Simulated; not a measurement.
The reference is WS2 in the 2H-MoS2 type structure (space group P6_3/mmc, No. 194; a = 3.115 Å, c = 11.773 Å; layered, stacked along the Cartesian z axis).

Now apply this change: full substitution W → Mo, then cell and atoms are relaxed.

Levels (PAW): PBEsol-D3(BJ) (420 eV, spin-orbit coupling left out); HSE06 (420 eV, scalar-relativistic without spin-orbit coupling).

The geometry is relaxed with PBEsol-D3(BJ).

- PBEsol-D3(BJ) band gap = 0.52 eV

With HSE06 at the same geometry, the band gap increases by 0.565 eV, from 0.52 eV to 1.09 eV.

Single points use the geometry relaxed with PBEsol-D3(BJ). The hybrid gap comes from the SCF mesh plus the semilocal run's edge points and a few special points and is an upper bound. No phonon test of stability was made.
